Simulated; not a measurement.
Surface energy of the (110) surface of antifluorite Mg2Si in its 1x1 cell (cut with top plane 2 Mg + Si, bottom plane 2 Mg + Si), outermost plane spacing 2.25 Å in the ideal cut, worked from total energies, which count from the potentials' own zero.

All values below come from PBE (plane waves to 420 eV, PAW).

Model: 18-atom slab, Mg12Si6, 11.2 Å thick at the start, 6x4x1 mesh, Fermi-Dirac 0.025 eV, dipole correction, all atoms relaxed; start symmetry kept, larger cells not searched; no spin, no spin-orbit, no U.

```json
[
 {"quantity": "slab, Mg12Si6", "value": "-26900.5187 eV"},
 {"quantity": "bulk cell, Mg2Si, on the slab's in-plane mesh", "value": "-4483.8896 eV"},
 {"quantity": "area of one face", "value": "28.631 Å²"}
]
```

Q: What surface energy follows, as the mean over the slab's two faces?

A: the slab holds N = 6 bulk cells, so E(slab) − N·E(bulk) = 2.819 eV. Divided by 2A = 57.26 Å² this is 49.2 meV/Å², and with 1 eV/Å² = 16.02 J/m², γ = 0.79 J/m².
